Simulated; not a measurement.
Reference: AlSb (F-43m), PBEsol with spin-orbit coupling, rigid bands (plane waves, PAW); axes and stresses refer to this cell.

```
CELL_PARAMETERS angstrom
      0.00000     3.07875     3.07875
      3.07875     0.00000     3.07875
      3.07875     3.07875     0.00000
ATOMIC_POSITIONS crystal
  Al 0.00000 0.00000 0.00000
  Sb 0.75000 0.75000 0.75000
```

The hole conductivity mass is 0.39 mₑ, the Seebeck coefficient, n-type 1e19 cm⁻³ comes out as -327 μV/K and the electron conductivity mass is 0.36 mₑ.

Question: Change: hydrostatic pressure -2 GPa. What happens to hole conductivity mass, Seebeck coefficient, n-type 1e19 cm⁻³, electron conductivity mass?

Answer: hole conductivity mass rises to 0.41 mₑ; Seebeck coefficient, n-type 1e19 cm⁻³ moves little, to -336 μV/K; electron conductivity mass falls to 0.23 mₑ.

Question: Change: hydrostatic pressure 10 GPa. What happens to hole conductivity mass, Seebeck coefficient, n-type 1e19 cm⁻³, electron conductivity mass?

Answer: hole conductivity mass shrinks to 0.36 mₑ; Seebeck coefficient, n-type 1e19 cm⁻³ decreases in size to -292 μV/K; electron conductivity mass decreases to 0.34 mₑ.

Masses are for dilute carriers at 300 K, harmonic means over directions unless an axis is named. Seebeck coefficients are for the stated density at 300 K, with one relaxation time for all states and whether or not that doping can be reached. Stresses and pressures are the targets of the relaxation.  The structure type is held under load, also where the real crystal would transform.
